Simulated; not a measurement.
Cell and atoms of alpha quartz, O vacancy: The frame is taken from a snapshot of dynamics held at 850 K (mean kinetic temperature of the stretch 796 K), run with the CHGNet potential and a short-range wall. The name is that of the starting crystal, which the dynamics can distort; the cell is held at a set size, which can lie a per cent or two off the relaxed lattice, and any defect was built in by hand and is neutral. The stretch lasted under a few ps.

```
CELL_PARAMETERS angstrom
      9.96570     0.00000     0.00000
      0.00000     8.63055     0.00000
      0.00000     0.00000    10.93502
ATOMIC_POSITIONS crystal
  Si 0.36325 0.24608 0.15989
  Si 0.11910 0.25604 0.99389
  Si 0.23374 0.99676 0.30287
  O  0.97384 0.20538 0.05448
  O  0.11311 0.40098 0.43567
  O  0.35212 0.07427 0.22324
  O  0.22553 0.29519 0.10339
  O  0.16874 0.11578 0.39377
  O  0.39543 0.36445 0.26831
  Si 0.11847 0.73688 0.17348
  Si 0.36299 0.74257 0.00275
  Si 0.49795 0.47571 0.35428
  O  0.26169 0.71893 0.11745
  O  0.33446 0.89064 0.39747
  O  0.06114 0.62997 0.28635
  O  0.02159 0.71599 0.04767
  O  0.43600 0.59231 0.45945
  O  0.10450 0.89378 0.25014
  Si 0.40206 0.23530 0.67268
  Si 0.13871 0.22949 0.50357
  Si 0.25758 0.00580 0.82090
  O  0.00548 0.19312 0.58747
  O  0.08549 0.40849 0.91622
  O  0.38461 0.08716 0.76131
  O  0.27920 0.25137 0.57795
  O  0.16090 0.10590 0.90960
  O  0.41894 0.39844 0.76311
  Si 0.12083 0.76962 0.66196
  Si 0.37421 0.76063 0.49785
  Si 0.51630 0.50412 0.83630
  O  0.24951 0.71089 0.59429
  O  0.31976 0.87072 0.91013
  O  0.08650 0.63902 0.76060
  O  0.00865 0.82148 0.56718
  O  0.41298 0.57842 0.93436
  O  0.14949 0.95149 0.71992
  Si 0.88101 0.23899 0.17581
  Si 0.63732 0.27463 0.00839
  Si 0.74282 0.98913 0.33677
  O  0.48077 0.24613 0.05231
  O  0.60872 0.33662 0.37533
  O  0.83714 0.08364 0.23290
  O  0.74320 0.29952 0.11188
  O  0.92460 0.37952 0.26557
  Si 0.61077 0.74525 0.16925
  Si 0.86649 0.73811 0.00498
  Si 0.99156 0.49876 0.35990
  O  0.74721 0.68917 0.10070
  O  0.86235 0.87059 0.37820
  O  0.57073 0.59600 0.25447
  O  0.49681 0.78255 0.07260
  O  0.88438 0.57887 0.44843
  O  0.64757 0.92484 0.22932
  Si 0.87825 0.25579 0.66691
  Si 0.63408 0.21090 0.48126
  Si 0.76551 0.00703 0.84778
  O  0.51406 0.19409 0.56669
  O  0.63982 0.42990 0.91321
  O  0.85815 0.11553 0.77245
  O  0.76058 0.28242 0.56595
  O  0.66838 0.12682 0.91249
  O  0.91696 0.41739 0.72587
  Si 0.61860 0.77137 0.67386
  Si 0.87003 0.76028 0.49650
  Si 0.98517 0.52363 0.83145
  O  0.76279 0.75771 0.60730
  O  0.84611 0.91166 0.95086
  O  0.59046 0.61974 0.74367
  O  0.49961 0.81870 0.58194
  O  0.86102 0.62818 0.88578
  O  0.65716 0.91751 0.76064
```

All values below come from PBE, scalar-relativistic without spin-orbit coupling (plane waves to 420 eV, PAW). Sampling: a 2×2×2 Γ-centred mesh; Fermi-Dirac width 0.01 eV; collinear spin, started from moments on atoms next to the defect (it ended at a net 0.0 μB; no other start was tried, so the spin state can be metastable).

Task: What static pressure (without the ions' kinetic part) does the frame have on this sampling and cutoff?

Result: 3.39 GPa

Task: Give the forces on the atoms.

Result: 
| atom | Fx | Fy | Fz |
|---|---|---|---|
| Si1 | 3.02 | -0.15 | 0.01 |
| Si2 | -1.36 | -1.14 | 0.13 |
| Si3 | 0.82 | -2.10 | 1.53 |
| O4 | 1.15 | 0.21 | 0.88 |
| O5 | -1.13 | 0.26 | 0.00 |
| O6 | -0.56 | -0.17 | -1.07 |
| O7 | -2.12 | 0.41 | -1.46 |
| O8 | -1.03 | 0.03 | -0.04 |
| O9 | 0.09 | 1.97 | 1.55 |
| Si10 | -3.44 | -1.32 | -0.25 |
| Si11 | 1.23 | -2.85 | -0.33 |
| Si12 | -0.23 | 0.17 | -3.11 |
| O13 | 1.16 | -0.84 | -0.34 |
| O14 | -0.41 | -1.02 | -0.27 |
| O15 | 2.02 | 1.27 | -2.36 |
| O16 | 0.46 | 0.48 | 2.13 |
| O17 | 0.13 | -2.02 | -1.52 |
| O18 | 2.01 | 2.78 | -0.19 |
| Si19 | -0.01 | 1.53 | 0.03 |
| Si20 | -1.09 | 2.93 | 0.68 |
| Si21 | -1.35 | -0.91 | 1.33 |
| O22 | 1.42 | -0.29 | -0.82 |
| O23 | -0.80 | 1.76 | -1.05 |
| O24 | 0.82 | 0.84 | -0.27 |
| O25 | -1.16 | 0.28 | 0.67 |
| O26 | 0.37 | 1.68 | 0.94 |
| O27 | -1.51 | -4.60 | -3.71 |
| Si28 | -0.48 | 2.67 | 0.98 |
| Si29 | -0.81 | -0.35 | 1.61 |
| Si30 | 1.14 | 1.10 | 2.22 |
| O31 | 2.90 | -0.14 | -2.13 |
| O32 | -0.67 | 0.84 | -1.28 |
| O33 | 0.09 | 0.15 | 0.51 |
| O34 | -1.71 | -0.79 | -1.37 |
| O35 | -1.50 | 1.66 | 0.57 |
| O36 | 0.50 | -2.32 | -0.28 |
| Si37 | -0.12 | 1.88 | -1.80 |
| Si38 | -1.11 | -0.77 | -3.21 |
| Si39 | 0.61 | 2.66 | -0.90 |
| O40 | -0.27 | 0.00 | 0.93 |
| O41 | -0.20 | 1.39 | 0.61 |
| O42 | 0.28 | -1.41 | 2.45 |
| O43 | -0.25 | 0.96 | 0.51 |
| O44 | -0.28 | -0.89 | -0.44 |
| Si45 | 0.87 | 0.85 | 0.93 |
| Si46 | -0.74 | 0.42 | 0.02 |
| Si47 | 1.42 | -3.06 | 1.44 |
| O48 | 1.14 | 0.22 | -0.35 |
| O49 | -1.31 | -0.20 | 0.75 |
| O50 | -0.16 | 0.51 | 0.64 |
| O51 | 1.19 | 1.35 | 0.45 |
| O52 | -0.70 | 0.78 | 0.74 |
| O53 | -2.11 | -3.29 | -0.01 |
| Si54 | 0.37 | -2.20 | -0.11 |
| Si55 | 5.14 | -0.83 | -1.52 |
| Si56 | -2.14 | -0.56 | 0.61 |
| O57 | -2.35 | -0.38 | 2.95 |
| O58 | -0.34 | -1.46 | 0.88 |
| O59 | 2.23 | 2.48 | -3.09 |
| O60 | -0.81 | -0.62 | 0.04 |
| O61 | -1.61 | 2.18 | 2.72 |
| O62 | -0.14 | 0.59 | 0.68 |
| Si63 | 1.36 | 2.77 | -0.50 |
| Si64 | 1.83 | -1.29 | 1.79 |
| Si65 | 0.35 | -0.89 | -0.09 |
| O66 | 0.25 | -0.42 | -1.94 |
| O67 | 0.14 | -0.38 | 0.17 |
| O68 | -0.58 | -1.46 | 0.78 |
| O69 | -0.36 | 0.97 | -0.29 |
| O70 | 0.72 | -1.49 | -0.30 |
| O71 | -0.30 | -0.42 | 0.55 |
(forces in eV/Å)
